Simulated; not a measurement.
The starting structures come from a database of crystals and need not be the phases stable at ambient conditions.

 Where the default PAW files enter, the runs use the earlier of the program's two default sets.

By PBEsol, the system below comes out a metal.

Open channels of Ni (Im-3m, bcc (W type), not sure to be the ambient phase, 1 atom a cell, 10.6 Å³ an atom, -3 GPa at this level) against energy

The numbers are results of PBEsol (plane waves, PAW), not measurements.

Direction: normal of (110); mesh across the current 40×40; rigid bands, no spin-orbit coupling. The ferromagnetic order is imposed.

| E − E_F (eV) | G/A, both spins (10¹⁵ S/m²) |
|---|---|
| -1.4 | 1.6 |
| -1.2 | 1.9 |
| -1.0 | 1.9 |
| -0.8 | 2.1 |
| -0.6 | 2.5 |
| -0.4 | 2.2 |
| -0.2 | 2.0 |
| 0.0 | 1.6 |
| 0.2 | 1.5 |
| 0.4 | 1.5 |
| 0.6 | 1.2 |
| 0.8 | … |
| 1.0 | … |
| 1.2 | 1.2 |
| 1.4 | 1.2 |

Some entries are withheld; supply them.


- 0.8, G/A, both spins (10¹⁵ S/m²): 1.1
- 1.0, G/A, both spins (10¹⁵ S/m²): 1.1
